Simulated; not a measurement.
Starting structure for a constructed model of the (111)A surface of 3C silicon carbide, Si-terminated, (√3x√3)R30° Bi adatom at T4 (bottom of the slab: 3 H on 3 bottom sites).

```xyz
28
Lattice="4.6457 2.6822 0.0000 -4.6457 2.6822 0.0000 0.0000 0.0000 27.5000" Properties=species:S:1:pos:R:3 pbc="T T T"
C      0.0000     0.0000     9.2009
C     -1.5486     2.6822     9.2009
C      1.5486     2.6822     9.2009
Si    -1.5486     0.8941     9.8331
Si     1.5486     0.8941     9.8331
Si     0.0000     3.5763     9.8331
C     -1.5486     0.8941    11.7297
C      1.5486     0.8941    11.7297
C      0.0000     3.5763    11.7297
Si    -3.0971     1.7881    12.3619
Si     0.0000     1.7881    12.3619
Si     3.0971     1.7881    12.3619
C     -3.0971     1.7881    14.2585
C      0.0000     1.7881    14.2585
C      3.0971     1.7881    14.2585
Si     0.0000     0.0000    14.8907
Si    -1.5486     2.6822    14.8907
Si     1.5486     2.6822    14.8907
C      0.0000     0.0000    16.7873
C     -1.5486     2.6822    16.7873
C      1.5486     2.6822    16.7873
Si    -1.5486     0.8941    17.4195
Si     1.5486     0.8941    17.4195
Si     0.0000     3.5763    17.4195
H      0.0000     0.0000     8.0709
H     -1.5486     2.6822     8.0709
H      1.5486     2.6822     8.0709
Bi     0.0000     0.0000    19.4291
```

Method: PBE (plane waves to 420 eV, PAW).

Model: 28-atom slab, 11.4 Å thick at the start with caps and adatoms (thin: gaps and levels are the slab's own), 6x6x1 mesh, Fermi-Dirac 0.025 eV, dipole correction, 6 atoms held, the rest relaxed; held to the start's symmetry, so lower structures may exist; no spin, no spin-orbit, no U. Held atoms (counted from 1): 1, 2, 3, 4, 5, 6.

Which atoms move most when this structure relaxes, how far, and what energy is gained?

the energy falls by 0.94 eV. In PBE it is, or lies within 0.01 eV a 1x1 cell of, the lowest of the 2 structures of its composition computed so far; subsurface sites and larger cells were not tried. Moves over a fifth of the largest (Å, atoms counted from 1):

| atom | Δx | Δy | Δz |
|---|---|---|---|
| Bi28 | 0.00 | 0.00 | 0.26 |
| C19 | 0.00 | 0.00 | -0.19 |
| C20 | 0.00 | 0.00 | 0.11 |
| C21 | 0.00 | 0.00 | 0.11 |
| Si16 | 0.00 | 0.00 | -0.10 |
| Si22 | 0.09 | -0.05 | 0.03 |
| Si23 | -0.09 | -0.05 | 0.03 |
| Si24 | 0.00 | 0.10 | 0.03 |

Path of the relaxation:

```tsv
step	E − E_final (eV)
1	0.937
2	0.214
3	0.019
4	0.002
5	0.000
6	0.000
7	0.000
```
